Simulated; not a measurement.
H on the 1x1 (10-10) surface of wurtzite AlN (cut with top plane Al + N), one in a 2x1 cell, energies for each (31.4 Å²). Energies are against ½ H2(g), without zero-point or thermal terms; each row is named by its start (#2, #3: further inequivalent places of a kind).

These are PBE (plane waves to 420 eV, PAW) values and carry that method's errors.

Slab: 33 atoms, 8.9 Å thick at the start under the adsorbate (thin: gaps and levels are the slab's own); k 3x4x1, smearing 0.01 eV, dipole-corrected; 16 atoms held, the rest relaxed; each run with such symmetry as its start has (the two that end bonded to 2 Al kept a mirror plane, so this site may be a saddle point rather than a stable one); spin-polarised, no spin-orbit, no U, no dispersion correction.

A negative adsorption energy means that the adsorbate is more stable on the surface than in its reference. Heights count from the host atoms within 0.3 Å of the top one. Moments of ungapped slabs depend on the mesh.

```csv
starting site,E_ads (eV),height (Å),nearest host atom (Å),bonded to,change of the vacuum step (eV),lateral drift (Å),moment (μB)
top N,-0.23,0.93,N 1.03,N,0.41,0.3,1.0
top Al,0.86,1.73,Al 1.61,Al,0.90,0.6,1.0
top Al #2,1.63,1.38,Al 1.97,2 Al,0.27,2.5,1.0
hollow Al-Al-N-N,0.86,1.73,Al 1.61,Al,0.89,1.9,1.0
hollow beside Al,-0.23,0.93,N 1.03,N,0.42,1.2,1.0
bridge Al-Al-Al-N (span 3.1 Å),1.63,1.38,Al 1.97,2 Al,0.27,1.0,1.0
```
